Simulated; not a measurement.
Pulling apart fcc Al on a (210) plane

A periodic column of 14 atoms of fcc Al on a (210) plane, 12.7 Å high with a cross-section of 18.27 Å², is opened rigidly by δ between two planes (Al and Al) that lie 0.90 Å apart in the crystal; no atom relaxes. E is the energy per area over the closed crystal. It reaches 2.06 J/m² at δ = 3.5 Å and 2.118 J/m² at 7 Å, which is taken as W, the work of separation into unrelaxed faces. Rose's binding relation, made for metals, has E = W·[1 - (1 + t)·exp(-t)] with t = δ/λ, so each row gives a t, and t should be a line through zero in δ. At large t a small error in W moves t much: 1 % in W is about 0.05 at t = 3. Method: PBE (plane waves to 420 eV, PAW). All rows share a 11×9×4 k mesh and Fermi-Dirac smearing of 0.1 eV (energies taken to zero smearing), without spin polarisation or spin-orbit coupling.

```
δ (Å)     t  E (J/m²)
-----  ----  --------
0.30   0.47     0.175
0.45   0.69     0.326
0.60   0.91     0.491
0.80   1.20     0.714
1.00   1.49     0.927
1.70      ?         ?
```

**Question.** Using a straight line, estimate the missing t at δ = 1.70 from the other rows, showing the fit.

**Answer.** With u = δ - 0.63, the rows have u = -0.33000, -0.18000, -0.03000, 0.17000, 0.37000. Means: u 0, t 0.952. About the means, the sum of products is 0.44870 and the sum of squares of u is 0.30800; the slope is their ratio. Least squares gives t = 0.952 + 1.457·u. Residuals (row less fit): -0.001, 0.000, 0.002, 0.000, -0.001; standard error 0.001 (degrees of freedom: 3). The slope gives λ = 0.69 Å, and the line's value at δ = 0 is 0.03, where the relation has zero. The relation's largest opening stress is W/(e·λ) = 2.118/(2.718 × 0.69) × 10 = 11 GPa; the steepest step between computed openings has 11 GPa. At the withheld row, u = 1.07000, so t = 0.952 + 1.457 × 1.07000 = 2.511. The calculation gives 2.50, 0.011 below the prediction (0.5 % of the range of t in the table). The row lies outside the fitted rows, so this is an extrapolation.

 Openings of 0.15, 1.3, 2.2 and 2.8 Å were run too and aren't shown. Only series are tabulated where E rises all the way to W of 0.6 J/m² or more and the shown t lie near a line through zero, so the table doesn't show how often the relation holds.

In energy, the predicted t means E = 2.118 × [1 - (1 + 2.51)·exp(-2.51)] = 1.51 J/m², against 1.51 J/m² from the run.

Each row is one calculation, so residuals can be the form's limits or numerical noise.
